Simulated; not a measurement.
Functionals compared on O on the 1x1 (0001) surface of W2C (cut with top plane 3 W), one in a 1x1 cell, started at the site 'hollow W-W-W over C at depth 3.5 Å', in the program (plane waves, PAW). The structure was relaxed with PBE; the other rows are single points on it, each with its references at the same level. Cutoff 420 eV.

Host crystal: W2C, a metal or without a clear band gap (PBE).

Model: 18-atom slab, 7.0 Å thick at the start under the adsorbate (thin: gaps and levels are the slab's own), 6x6x1 mesh, Fermi-Dirac 0.1 eV, dipole correction, 8 atoms held, the rest relaxed; held to the start's symmetry, so lower structures may exist; no spin, no spin-orbit, no U, no dispersion correction. At the end it is bonded to 3 W. In PBE it is, or lies within 0.03 eV of, the lowest of the starts that converged. These notes are the PBE run's. Adsorption energies are against ½ O2(g). A negative adsorption energy means that the adsorbate is more stable on the surface than in its reference.

```tsv
functional	adsorption energy (eV)	work function of the top face (eV)	change of the work function (eV)	rough cost of the single point
PBE	-4.74	4.79	-0.16	–
RPBE	-4.44	4.64	-0.17	very roughly 40 core-seconds
```

The program is a quantum-chemistry and plane-wave code.
